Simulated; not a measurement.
A computed series for SrTiO3: response to strain

Consider SrTiO3 in the cubic perovskite structure (space group Pm-3m, No. 221).

```
SrTiO3
1.0
    3.89114     0.00000     0.00000
    0.00000     3.89114     0.00000
    0.00000     0.00000     3.89114
Sr Ti O
1 1 3
Direct
  0.00000   0.00000   0.00000
  0.50000   0.50000   0.50000
  0.50000   0.00000   0.50000
  0.00000   0.50000   0.50000
  0.50000   0.50000   0.00000
```

Cartesian axes are those of the cell as printed.

Strains are applied to the cell and any free atomic positions relax.

Method: PBEsol, PAW, cutoff 420 eV, no spin-orbit coupling.

Candidates:
(a) uniaxial strain ε_zz = +2.40 %
(b) uniaxial strain ε_zz = +0.60 %
(c) uniaxial strain ε_zz = +3.00 %
(d) uniaxial strain ε_zz = +1.80 %

Notes on the quantities. energy relative to the base: free energy F.

Order them by energy relative to the base, lowest first.

(b) uniaxial strain ε_zz = +0.60 % (+0.4 meV/atom), (d) uniaxial strain ε_zz = +1.80 % (+3.9 meV/atom), (a) uniaxial strain ε_zz = +2.40 % (+6.8 meV/atom), (c) uniaxial strain ε_zz = +3.00 % (+10 meV/atom)

Stability against distortions was not tested. All final runs are without spin polarisation. Many cubic perovskites are stable only at high temperature; tilts and polar distortions were not tested.
